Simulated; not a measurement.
# Ba: stress against strain

Ba (bcc, Im-3m, 63.409 Å³/atom at rest, cube axes along x, y and z) under a strain ε along a cube axis (axis z), the other axes held. PBE in a plane-wave DFT program (PAW, default set), 420 eV, 19×19×19 Γ-centred mesh, Fermi-Dirac smearing 0.10 eV; ions are relaxed within the symmetry of each cell. Stress is positive for a compressed cell.

Here s stands for strain and y for stress zz.

```
strain (%)  stress zz (GPa)
----------  ---------------
-3.00                     ?
-1.50                  0.18
-1.00                  0.12
-0.50                  0.06
0.00                   0.00
0.50                  -0.06
1.00                  -0.11
1.50                  -0.16
```

Taking a straight line for y over the 7 complete rows: Means: s 0, y 0.004. About the means, the sum of products is -0.80000 and the sum of squares of s is 7.0000; the slope is their ratio. Least squares gives y = 0.004 - 0.1143·s. Residuals (row less fit): 0.005, 0.002, -0.001, -0.004, -0.007, 0.000, 0.007; standard error 0.005 (degrees of freedom: 5). The slope gives the elastic constant C11 = 11.4 ± 0.2 GPa.

Question: What does the fit predict for y at s = -3.00, and how far is the calculated value from it?

Answer: y = 0.004 - 0.1143 × (-3.0) = 0.347 GPa. The calculation gives 0.38 GPa, 0.033 GPa above the prediction (6.1 % of the range of y in the table). The row lies outside the fitted rows, so this is an extrapolation. The residuals of the fitted rows are positive at both ends and negative in the middle, a first sign of the curvature that shows at larger strain.

One order more, fitted to all 13 runs of the series, follows each within 0.01, so the miss is the next term of a smooth law. In a metal these values are sensitive to mesh and smearing; energies are taken to zero smearing, stresses follow the free energy. Rows are the converged runs of the series near zero and its far end; series whose fitted rows scatter by over a few per cent of the range, as at a crossing or softening among them, aren't shown in this form. Most that stay on the fit to the last digits aren't either.
